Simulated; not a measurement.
Take CdSiP2 in the chalcopyrite structure (space group I-42d, No. 122; a = 5.7240 Å, c = 10.5822 Å) as the base. Axes: x, y, z lie along a, b, c of the conventional cell.

Structures relaxed with plane-wave PAW DFT at the PBE level (unnamed code 420 eV), no SOC, earlier PAW set.

Base:

Simulated powder pattern, Co Kα, λ = 1.79026 Å (kinematic, ideal powder, no thermal factors, no anomalous dispersion; the 14 strongest lines at most, above 2 %, up to 2θ = 90°):

```tsv
2θ (°)	I/Imax (%)	hkl
20.48	31	(101)
32.33	100	(112)
34.68	16	(103)
36.45	11	(200)
42.17	20	(211)
51.20	6.9	(213)
52.50	20	(220)
54.87	36	(204)
56.94	5.7	(301)
63.02	27	(312)
67.23	12	(116)
76.39	5.0	(323)
77.44	5.8	(400)
86.42	5.7	(332)
```

Modification: tensile biaxial strain of 4.55 % in the plane normal to [001], as in epitaxy on a mismatched substrate; the out-of-plane cell vector and the atoms relax.

After the change:

Simulated powder pattern, Co Kα, λ = 1.79026 Å (kinematic, ideal powder, no thermal factors, no anomalous dispersion; the 14 strongest lines at most, above 2 %, up to 2θ = 90°):

```json
[
 {"2θ (°)": "20.09", "d (Å)": "5.132", "I/Imax (%)": "31", "hkl": "(101)"},
 {"2θ (°)": "32.21", "d (Å)": "3.227", "I/Imax (%)": "100", "hkl": "(112)"},
 {"2θ (°)": "34.81", "d (Å)": "2.992", "I/Imax (%)": "13", "hkl": "(200)"},
 {"2θ (°)": "35.87", "d (Å)": "2.907", "I/Imax (%)": "15", "hkl": "(103)"},
 {"2θ (°)": "40.52", "d (Å)": "2.585", "I/Imax (%)": "23", "hkl": "(211)"},
 {"2θ (°)": "50.06", "d (Å)": "2.116", "I/Imax (%)": "22", "hkl": "(220)"},
 {"2θ (°)": "50.85", "d (Å)": "2.085", "I/Imax (%)": "6.9", "hkl": "(213)"},
 {"2θ (°)": "54.47", "d (Å)": "1.956", "I/Imax (%)": "6.7", "hkl": "(301)"},
 {"2θ (°)": "55.71", "d (Å)": "1.916", "I/Imax (%)": "34", "hkl": "(204)"},
 {"2θ (°)": "60.78", "d (Å)": "1.769", "I/Imax (%)": "30", "hkl": "(312)"},
 {"2θ (°)": "70.68", "d (Å)": "1.548", "I/Imax (%)": "10", "hkl": "(116)"},
 {"2θ (°)": "73.50", "d (Å)": "1.496", "I/Imax (%)": "6.4", "hkl": "(400)"},
 {"2θ (°)": "74.13", "d (Å)": "1.485", "I/Imax (%)": "5.6", "hkl": "(323)"},
 {"2θ (°)": "82.52", "d (Å)": "1.357", "I/Imax (%)": "6.2", "hkl": "(332)"}
]
```

The indices refer to the base's conventional cell; one index is shown for lines that coincide.

No phonon test of stability was made.
